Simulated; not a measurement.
Starting structure for a constructed model of the (110) surface of bcc Ta, a pseudomorphic layer of In in the host's stacking (bottom of the slab: a bare face, its two planes held).

```xyz
7
Lattice="2.8744 0.0000 0.0000 -0.9581 2.7100 0.0000 0.0000 0.0000 31.0000" Properties=species:S:1:pos:R:3 pbc="T T T"
Ta     0.9581     1.3550     8.2414
Ta     0.0000     0.0000    10.5883
Ta     0.9581     1.3550    12.9352
Ta     0.0000     0.0000    15.2821
Ta     0.9581     1.3550    17.6290
Ta     0.0000     0.0000    19.9759
In     0.9581     1.3550    22.7586
```

Method: PBE (plane waves to 420 eV, PAW).

Slab: 7 atoms, 14.5 Å thick at the start; k 14x14x1, smearing 0.1 eV, dipole-corrected; 2 atoms held, the rest relaxed; symmetry of the start imposed; no spin, no spin-orbit, no U. Held atoms (counted from 1): 1, 2.

Q: Which atoms move most when this structure relaxes, how far, and what energy is gained?

A: the energy falls by 0.039 eV. It is one candidate, not shown to be the stable structure of the face. Moves over a fifth of the largest (Å, atoms counted from 1):

| atom | Δx | Δy | Δz |
|---|---|---|---|
| In7 | 0.00 | 0.00 | -0.22 |
| Ta6 | 0.00 | 0.00 | -0.05 |

Path of the relaxation:

```
step  E − E_final (eV)  largest force component (eV/Å)
----  ----------------  ------------------------------
1                0.039                           0.350
2                0.012                           0.171
3                0.000                           0.028
4                0.000                           0.003
```
